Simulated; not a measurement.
This concerns the surface energy of the Pd(111) slab, the mean of its two faces. Reaction: 4 Pd (fcc) → cell A.

A: a slab of Pd (fcc, Fm-3m) cut along (111), 4 atoms, hexagonal cell of 2.79 Å (6.7 Å²), symmetry P-3m1 within 0.02 Å, 6.8 Å thick under 16 Å of vacuum, in-plane vectors held at the crystal's; planes from bottom to top: Pd × 4; all atoms within 0.5 Å of the crystal's sites, in a cell too small to show a reconstruction; spin state with PBE: run without spin.

Setting: static, neutral cells (PAW) whose structures rest at the PBE level. The program runs with its PAW set soft_1. Other levels take these structures. The lattices are those relaxed with PBE, so at other levels the solids can be strained, which adds to the spread. A dispersion term was computed beside PBE (D3(BJ)) and r2SCAN (D4) only, and is taken off here. Space groups of crystals are read within 0.01 Å.

Measured surface energy, not of this face alone: 2.00 J/m² (liquid surface tension extrapolated to 0 K by a phenomenological method; average over faces; as tabulated in Patra and co-workers, 2017, arXiv:1702.08515). It is no value for one ideal face, so it sets the scale and ranks no level.

### Question
What do the levels (PBE, LDA, PBEsol, RPBE, r2SCAN) give beside the measured value?

### Answer
```csv
Level,computed (J/m²),computed less measured
PBE,1.34,-0.66
LDA,1.90,-0.10
PBEsol,1.70,-0.30
RPBE,1.09,-0.91
r2SCAN,1.55,-0.45
```

The levels shown span 0.81 J/m², from RPBE (1.09) to LDA (1.90).
